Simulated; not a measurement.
Electronic density of states of amorphous As₃₀Te₄₅, density 6.41 g/cm³, on a 2×2×2 Γ-centred mesh with a Gaussian width of 0.1 eV; energies count from the Fermi level. Cell and mesh are small, so fine structure isn't converged. Method: PBE-D3(BJ), scalar-relativistic without spin-orbit coupling, PAW (unnamed code default set, large-core Te) (plane waves to 420 eV). Sampling: a 2×2×2 Γ-centred mesh; Fermi-Dirac width 0.05 eV; no spin polarisation. The levels at the Fermi energy are partly filled. A closed spacing in one fast-quenched cell at PBE doesn't show the material to be a metal.

A CHGNet melt-quench gave the starting glass, which DFT then relaxed. The hot cell started wider than the set density and was brought back towards it in steps. It is the lowest in DFT energy of 4 quenches. It is a model cell: composition and starting density were chosen by hand, and all elements were melted together. The geometry includes D3(BJ) dispersion. Its density started from a set value of 5.30 and ended at 6.41 g/cm³. Cooling (nominally 66 K/ps over its main leg) ran many orders faster than in experiment, which tends to leave more defects and strain. Values belong to this one cell and scatter from quench to quench. The volume was free in the relaxation, at fixed shape. Stress components on the final sampling reach 1.3 GPa. On a 2×2×2 Γ-centred mesh force components of up to 0.59 eV/Å stay, since the relaxation ran on the zone centre alone.

| E - EF (eV) | states/(eV atom) |
|---|---|
| -12.00 | 0.45 |
| -11.90 | 0.50 |
| -11.80 | 0.46 |
| -11.70 | 0.38 |
| -11.60 | 0.41 |
| -11.50 | 0.46 |
| -11.40 | 0.44 |
| -11.30 | 0.43 |
| -11.20 | 0.45 |
| -11.10 | 0.46 |
| -11.00 | 0.48 |
| -10.90 | 0.43 |
| -10.80 | 0.44 |
| -10.70 | 0.45 |
| -10.60 | 0.41 |
| -10.50 | 0.41 |
| -10.40 | 0.37 |
| -10.30 | 0.35 |
| -10.20 | 0.38 |
| -10.10 | 0.37 |
| -10.00 | 0.33 |
| -9.90 | 0.31 |
| -9.80 | 0.33 |
| -9.70 | 0.30 |
| -9.60 | 0.25 |
| -9.50 | 0.31 |
| -9.40 | 0.34 |
| -9.30 | 0.32 |
| -9.20 | 0.28 |
| -9.10 | 0.24 |
| -9.00 | 0.25 |
| -8.90 | 0.23 |
| -8.80 | 0.18 |
| -8.70 | 0.18 |
| -8.60 | 0.17 |
| -8.50 | 0.19 |
| -8.40 | 0.13 |
| -8.30 | 0.14 |
| -8.20 | 0.13 |
| -8.10 | 0.12 |
| -8.00 | 0.08 |
| -7.90 | 0.02 |
| -7.80 | 0.00 |
| -7.70 | 0.00 |
| -7.60 | 0.00 |
| -7.50 | 0.00 |
| -7.40 | 0.00 |
| -7.30 | 0.00 |
| -7.20 | 0.00 |
| -7.10 | 0.00 |
| -7.00 | 0.00 |
| -6.90 | 0.00 |
| -6.80 | 0.00 |
| -6.70 | 0.00 |
| -6.60 | 0.00 |
| -6.50 | 0.00 |
| -6.40 | 0.00 |
| -6.30 | 0.00 |
| -6.20 | 0.00 |
| -6.10 | 0.00 |
| -6.00 | 0.05 |
| -5.90 | 0.20 |
| -5.80 | 0.37 |
| -5.70 | 0.42 |
| -5.60 | 0.44 |
| -5.50 | 0.48 |
| -5.40 | 0.56 |
| -5.30 | 0.62 |
| -5.20 | 0.63 |
| -5.10 | 0.61 |
| -5.00 | 0.64 |
| -4.90 | 0.65 |
| -4.80 | 0.66 |
| -4.70 | 0.63 |
| -4.60 | 0.61 |
| -4.50 | 0.63 |
| -4.40 | 0.63 |
| -4.30 | 0.64 |
| -4.20 | 0.66 |
| -4.10 | 0.65 |
| -4.00 | 0.63 |
| -3.90 | 0.64 |
| -3.80 | 0.65 |
| -3.70 | 0.63 |
| -3.60 | 0.67 |
| -3.50 | 0.69 |
| -3.40 | 0.66 |
| -3.30 | 0.65 |
| -3.20 | 0.69 |
| -3.10 | 0.69 |
| -3.00 | 0.67 |
| -2.90 | 0.65 |
| -2.80 | 0.66 |
| -2.70 | 0.70 |
| -2.60 | 0.67 |
| -2.50 | 0.66 |
| -2.40 | 0.65 |
| -2.30 | 0.65 |
| -2.20 | 0.66 |
| -2.10 | 0.68 |
| -2.00 | 0.63 |
| -1.90 | 0.65 |
| -1.80 | 0.68 |
| -1.70 | 0.64 |
| -1.60 | 0.62 |
| -1.50 | 0.63 |
| -1.40 | 0.62 |
| -1.30 | 0.63 |
| -1.20 | 0.64 |
| -1.10 | 0.62 |
| -1.00 | 0.64 |
| -0.90 | 0.63 |
| -0.80 | 0.64 |
| -0.70 | 0.63 |
| -0.60 | 0.61 |
| -0.50 | 0.55 |
| -0.40 | 0.48 |
| -0.30 | 0.42 |
| -0.20 | 0.41 |
| -0.10 | 0.42 |
| 0.00 | 0.42 |
| 0.10 | 0.46 |
| 0.20 | 0.46 |
| 0.30 | 0.50 |
| 0.40 | 0.52 |
| 0.50 | 0.55 |
| 0.60 | 0.55 |
| 0.70 | 0.51 |
| 0.80 | 0.51 |
| 0.90 | 0.50 |
| 1.00 | 0.55 |
| 1.10 | 0.59 |
| 1.20 | 0.57 |
| 1.30 | 0.59 |
| 1.40 | 0.65 |
| 1.50 | 0.69 |
| 1.60 | 0.73 |
| 1.70 | 0.70 |
| 1.80 | 0.70 |
| 1.90 | 0.68 |
| 2.00 | 0.67 |
| 2.10 | 0.66 |
